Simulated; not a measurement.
A structure of rock-salt TaC (0 0 1) on rock-salt PbTe (0 0 1) (film strained to the substrate, started from cuts of the bulks and a machine-learned relaxation; slabs Pb4Te4 and C12Ta12, which can lie off the formulas) off equilibrium:

```
CELL_PARAMETERS angstrom
      4.64655     0.00000     0.00933
      0.00000     4.64655     0.00933
     -1.88343    -1.88343    26.99477
ATOMIC_POSITIONS crystal
  Pb 0.08407 0.08407 0.18013
  Pb 0.54886 0.54886 0.05936
  Pb 0.17428 0.17428 0.41932
  Pb 0.62449 0.62449 0.29664
  Te 0.58691 0.58691 0.17636
  Te 0.06509 0.06509 0.05925
  Te 0.67358 0.67358 0.41431
  Te 0.12734 0.12734 0.29981
  C  0.50781 0.00803 0.61954
  C  0.00803 0.50781 0.61954
  C  0.97919 0.97919 0.53905
  C  0.47378 0.47378 0.53898
  C  0.56947 0.07007 0.77957
  C  0.07007 0.56947 0.77957
  C  0.03980 0.03980 0.70002
  C  0.53915 0.53915 0.69963
  C  0.62827 0.13194 0.94027
  C  0.13194 0.62827 0.94027
  C  0.10106 0.10106 0.86019
  C  0.60100 0.60100 0.85954
  Ta 0.00747 0.00747 0.61940
  Ta 0.50837 0.50837 0.61925
  Ta 0.47534 0.98015 0.54319
  Ta 0.98015 0.47534 0.54319
  Ta 0.06888 0.06888 0.77993
  Ta 0.56976 0.56976 0.77937
  Ta 0.54034 0.03935 0.69977
  Ta 0.03935 0.54034 0.69977
  Ta 0.13374 0.13374 0.93694
  Ta 0.63110 0.63110 0.93577
  Ta 0.60121 0.10095 0.86005
  Ta 0.10095 0.60121 0.86005
```

Calculation: PBE (plane waves to 420 eV, PAW). Spin–orbit coupling is left out; the runs are not spin-polarised. Its k-point mesh 7×7×1, Fermi–Dirac width 0.05 eV.

**Question.** What forces act on the atoms (eV/Å, in the order given), and what is the pressure?

**Answer.** 
| atom | Fx | Fy | Fz |
|---|---|---|---|
| Pb1 | 0.020 | 0.020 | -0.173 |
| Pb2 | -0.053 | -0.053 | -0.087 |
| Pb3 | -0.003 | -0.003 | 0.046 |
| Pb4 | 0.004 | 0.004 | 0.231 |
| Te5 | 0.048 | 0.048 | -0.081 |
| Te6 | 0.125 | 0.125 | -0.266 |
| Te7 | 0.016 | 0.016 | 0.231 |
| Te8 | 0.014 | 0.014 | 0.011 |
| C9 | -0.048 | 0.046 | -0.567 |
| C10 | 0.046 | -0.048 | -0.567 |
| C11 | -0.053 | -0.053 | -0.746 |
| C12 | 0.031 | 0.031 | -0.825 |
| C13 | 0.008 | -0.014 | 0.002 |
| C14 | -0.014 | 0.008 | 0.002 |
| C15 | 0.006 | 0.006 | -0.092 |
| C16 | 0.008 | 0.008 | 0.044 |
| C17 | 0.041 | -0.003 | 0.729 |
| C18 | -0.003 | 0.041 | 0.729 |
| C19 | 0.041 | 0.041 | 0.354 |
| C20 | -0.027 | -0.027 | 0.602 |
| Ta21 | 0.050 | 0.050 | 0.629 |
| Ta22 | -0.042 | -0.042 | 0.701 |
| Ta23 | 0.236 | -0.217 | -0.427 |
| Ta24 | -0.217 | 0.236 | -0.427 |
| Ta25 | 0.044 | 0.044 | 0.293 |
| Ta26 | 0.028 | 0.028 | 0.430 |
| Ta27 | -0.084 | -0.026 | -0.372 |
| Ta28 | -0.026 | -0.084 | -0.372 |
| Ta29 | -0.205 | -0.205 | 0.831 |
| Ta30 | 0.008 | 0.008 | 0.341 |
| Ta31 | -0.043 | 0.042 | -0.604 |
| Ta32 | 0.042 | -0.043 | -0.604 |

Pressure: -6.90 GPa.
